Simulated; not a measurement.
Starting structure for the (210) surface of rock-salt PbTe in its 1x1 cell (cut with top plane Pb + Te, bottom plane Pb + Te), outermost plane spacing 1.47 Å in the ideal cut.

```
CELL_PARAMETERS angstrom
      6.57122     0.00000     0.00000
     -3.28561     7.34685     0.00000
      0.00000     0.00000    28.00000
ATOMIC_POSITIONS crystal
  Pb 0.30000 0.60000 0.29009
  Te 0.80000 0.60000 0.29009
  Pb 0.60000 0.20000 0.34257
  Te 0.10000 0.20000 0.34257
  Pb 0.90000 0.80000 0.39505
  Te 0.40000 0.80000 0.39505
  Pb 0.20000 0.40000 0.44752
  Te 0.70000 0.40000 0.44752
  Pb 0.50000 0.00000 0.50000
  Te 0.00000 0.00000 0.50000
  Pb 0.80000 0.60000 0.55248
  Te 0.30000 0.60000 0.55248
  Pb 0.10000 0.20000 0.60495
  Te 0.60000 0.20000 0.60495
  Pb 0.40000 0.80000 0.65743
  Te 0.90000 0.80000 0.65743
  Pb 0.70000 0.40000 0.70991
  Te 0.20000 0.40000 0.70991
```

Level of theory: PBE (plane waves to 420 eV, PAW).

Set-up: 18 atoms, Pb9Te9, 11.8 Å thick at the start; mesh 5x4x1; 0.025 eV smearing; dipole correction on; all atoms relaxed; held to the part of the start's symmetry that mesh and held atoms allow; no spin, no spin-orbit, no U.

Task: Which atoms move most when this structure relaxes, how far, and what energy is gained?

Result: the energy falls by 0.67 eV. Moves over a fifth of the largest (Å, atoms counted from 1):

| atom | Δx | Δy | Δz |
|---|---|---|---|
| Pb1 | 0.00 | -0.10 | 0.29 |
| Pb17 | 0.00 | 0.10 | -0.29 |
| Pb3 | 0.00 | 0.29 | 0.07 |
| Pb15 | 0.00 | -0.29 | -0.07 |
| Pb7 | 0.00 | -0.11 | -0.12 |
| Pb11 | 0.00 | 0.11 | 0.12 |
| Pb5 | 0.00 | -0.06 | -0.10 |
| Pb13 | 0.00 | 0.06 | 0.10 |

Path of the relaxation:

| step | E − E_final (eV) |
|---|---|
| 1 | 0.673 |
| 2 | 0.115 |
| 3 | 0.021 |
| 4 | 0.001 |
| 5 | 0.000 |
